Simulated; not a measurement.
## Ge under a change: uniaxial strain ε_zz = +2.50 %

The reference is Ge in the diamond structure (space group Fd-3m, No. 227; a = 5.7617 Å). Axes: x, y, z lie along the cube axes.

Modification: the cell is stretched by 2.50 % along z with no lateral relaxation, atoms relaxed at fixed cell.

The values are results of PBE, no spin-orbit coupling, not measurements. Γ-centred 14×14×14 mesh, Fermi–Dirac width 0.05 eV.

```tsv
quantity	base	changed	shift
space group	Fd-3m (No. 227)	I4_1/amd (No. 141)	–
energy relative to the base (free energy F)	0 meV/atom	+4.7 meV/atom	+4.7 meV/atom
band gap	zero	zero	–
stress (xx, yy, zz, yz, xz, xy; compression positive) (rough)	–	(-0.8, -0.8, -2.5, 0.0, 0.0, 0.0) GPa	–
```

Final structure:

```yaml
crystal:
  lattice:
    - [0.00000, 2.88084, 2.95286]
    - [2.88084, 0.00000, 2.95286]
    - [2.88084, 2.88084, 0.00000]
  atoms:
    - { symbol: Ge, position: [0.00000, 0.00000, 0.00000] }
    - { symbol: Ge, position: [0.25000, 0.25000, 0.25000] }
```

Without a gap, meshes like the base's 14×14×14 leave anisotropic stresses uncertain by several tenths of a GPa, and small strain energies with them. Whether these cells are dynamically stable was not tested. The zero or small gap of Ge can change with the level of theory.
